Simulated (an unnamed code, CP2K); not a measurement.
## Ba2HfO4 (I4/mmm, 7 atoms in the cell) computed with different codes at matched settings

Self-consistent single point.

```xyz
7
Lattice="-2.0803 2.0803 6.7779 2.0803 -2.0803 6.7779 2.0803 2.0803 -6.7779" Properties=species:S:1:pos:R:3 pbc="T T T"
Ba     0.0000     0.0000     4.7792
Ba     0.0000     0.0000     8.7766
Hf     0.0000     0.0000     0.0000
O      0.0000     2.0803     0.0000
O      2.0803     0.0000     0.0000
O      0.0000     0.0000     2.0959
O      0.0000     0.0000    11.4599
```

Shared settings, as the unnamed code writes them: kpoints.mp_grid.grid = 6 6 6; scf.occupations.method = fixed. Potentials and cutoffs stand in the table.

| code | model | pressure (GPa) | largest force (eV/Å) | gap on the mesh (eV) | cutoff |
|---|---|---|---|---|---|
| unnamed code | LDA (PW92), PAW files made with PBE | -6.16 | 0.149 | 3.305 | default |
| CP2K | LDA (Pade form), GPW, DZVP-MOLOPT-PBE-GTH basis, GTH-PBE potentials (POTENTIAL_UZH) | -3.70 | 0.172 | 3.417 | grid 500 Ry |

Size of the force on each atom (eV/Å): The forces on Ba point the same way in both codes, but those on O6 and O7 are opposite: away from the nearest Hf in the unnamed code, towards it in CP2K.

```tsv
code	Ba1	Ba2	Hf3	O4	O5	O6	O7
unnamed code	0.149	0.149	0.000	0.000	0.000	0.111	0.111
CP2K	0.099	0.099	0.000	0.000	0.000	0.172	0.172
```

Gaps are read on the mesh.

On the unnamed code's run: spin-orbit coupling is off.

The spread over the programs that give each value: pressure within 2.46 GPa; largest force within 0.023 eV/Å (though it falls on Ba in the unnamed code and on O in CP2K, so this is no sign of agreement); gap on the mesh within 0.112 eV.

CP2K uses small atom-centred bases, whose incompleteness enters pressures, forces and empty levels differently from a plane-wave cutoff. The unnamed code's pressure is given at a fixed set of plane waves, as the other plane-wave codes print theirs; with its correction for the finite basis it is -5.75 GPa (the shift of 0.41 GPa shows how far the cutoff is from converged).

The starting cell comes from a database of computed structures (which also holds hypothetical and non-ambient phases and stackings), without a prior relaxation at this level.

Keys are those of the unnamed code.
